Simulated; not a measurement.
The parent structure is CdTe in the zinc blende structure (space group F-43m, No. 216; a = 6.490 Å).

One thing is altered: Se takes the place of Te on all its sites; the structure is relaxed again.

Levels (PAW, earlier PAW set): PBEsol (420 eV, scalar-relativistic without spin-orbit coupling); HSE06+SOC (420 eV, noncollinear with spin-orbit coupling).

The geometry is relaxed with PBEsol.

| Property | Result |
|---|---|
| PBEsol band gap | 0.48 eV |
| PBEsol valence-band top at Γ | 0.00, 0.00, 0.00 eV |

With HSE06+SOC at the same geometry, the band gap grows by 0.93 eV (0.48 eV → 1.41 eV); the valence-band top at Γ (three highest Kramers pairs, from the VBM) becomes 0.00, 0.00, -0.41 eV (PBEsol: 0.00, 0.00, 0.00 eV). The threefold valence maximum splits by Δso ≈ 0.41 eV.

Single points use the geometry relaxed with PBEsol. The spin-orbit shifts are approximate. No phonon test of stability was made.
